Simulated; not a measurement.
(Ga,In)(As,P): Ga13In3As12P4

A 32-atom cell of (Ga,In)(As,P) started in the zinc blende structure, site fractions Ga 0.812, In 0.188, As 0.750, P 0.250, short-range order -0.09 among the nearest mixed sites of the first mixed sublattice (0 is random, a negative value favours unlike neighbours), space group P1 at the end.

The mixing enthalpy is taken against the end members in the zinc blende type, relaxed in the same cell and mesh, weighted by the products of the site fractions.

All values below come from PBE (plane waves to 420 eV, PAW). Spin–orbit coupling is left out; PBE gaps are too small against experiment. Its k-point mesh 3×3×3, Fermi–Dirac width 0.01 eV.

```
Item                                                                                                   Result
----------------------------------------------------------  -------------------------------------------------
volume per atom                                                                                      23.96 Å³
As–Ga bonds (within 1.22 times the sum of covalent radii)        2.491 Å on average, from 2.449 to 2.529 (39)
Ga–P bonds (within 1.22 times the sum of covalent radii)         2.415 Å on average, from 2.401 to 2.442 (13)
As–In bonds (within 1.22 times the sum of covalent radii)         2.628 Å on average, from 2.617 to 2.641 (9)
In–P bonds (within 1.22 times the sum of covalent radii)          2.566 Å on average, from 2.560 to 2.569 (3)
mixing enthalpy per site of the first mixed sublattice                                                 32 meV
departure of the mean lattice parameter from Vegard's line  under 0.15 %, inside the noise of the relaxations
PBE gap over the mesh and listed points off it                                                        0.23 eV
```

```xyz
32
Lattice="-5.7634 5.7683 5.7672 5.7679 -5.7672 5.7707 5.7590 5.7629 -5.7661" Properties=species:S:1:pos:R:3 pbc="T T T"
Ga     5.7452     2.8553    -2.8592
In     5.7556     0.0914     0.0058
Ga     5.7487    -2.8881     2.9633
Ga     2.8346     5.8384    -2.9008
Ga     0.0319     0.0083     0.0067
Ga     2.8741     2.8477    -0.0530
Ga     2.9253    -0.0031     2.9037
Ga     5.7992     2.7959     2.9138
Ga     2.9182    -2.8686     5.8627
Ga    -0.0576     5.7303    -0.0085
Ga    -0.0568     2.9422     2.7604
Ga     2.8736     5.7690     2.8559
In    -0.0218    -0.0200     5.7657
In     2.9603     2.8492     5.7212
Ga    -2.8113     5.7542     2.9074
Ga    -2.9381     2.8929     5.7749
As     1.5315    -1.5298     4.2948
P      7.2716     1.5269     1.5009
As     1.4363     4.3491    -1.4336
As    -1.5069     1.5535     4.2519
As     1.4578     1.4394     1.4342
As     4.2622     4.1931     1.5128
P      4.4218     1.3261     4.2575
As    -4.3245     4.3303     4.3221
P     -1.4596     4.3675     1.4195
As     1.3901     7.1834     1.4218
As     1.4112     4.3257     4.1881
As     4.3057    -4.3439     4.3797
As     1.4595     1.4380     7.3562
As     4.3861     4.4110    -4.2495
P      4.2598     1.5138    -1.5086
As     4.2796    -1.5119     1.4938
```
